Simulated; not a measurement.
Take PbTiO3 (space group P4mm, No. 99; a = 3.860 Å, c = 4.260 Å) as the base.

Computed with PBEsol, no spin-orbit coupling.

One change was made to it. Results:

| quantity | base | after |
|---|---|---|
| c/a ratio | 1.104 | 1.019 |
| lattice parameter a | 3.860 Å | 3.948 Å |
| band gap | 1.70 eV | zero |

**Question.** Name the change that was made.
A) Pb → Sb
B) Pb → C
C) O → Te

**Answer.** A, Pb → Sb. For comparison, the lattice parameter a in the other runs: O → Te gives 5.359 Å; Pb → C gives 3.567 Å.

With Pb and Te present, leaving out spin-orbit coupling can change the band edges. Whether these cells are dynamically stable was not tested. As relaxed here, TiSbO3, TiPbTe3 and TiCO3 are hypothetical phases, not in the database extracts checked. No Hubbard U is applied, and correlation can decide whether such a compound is a metal. All final runs are without spin polarisation. An odd electron count without spin: TiSbO3. TiPbTe3 has a high density of states at the Fermi level and may be magnetic at this level.
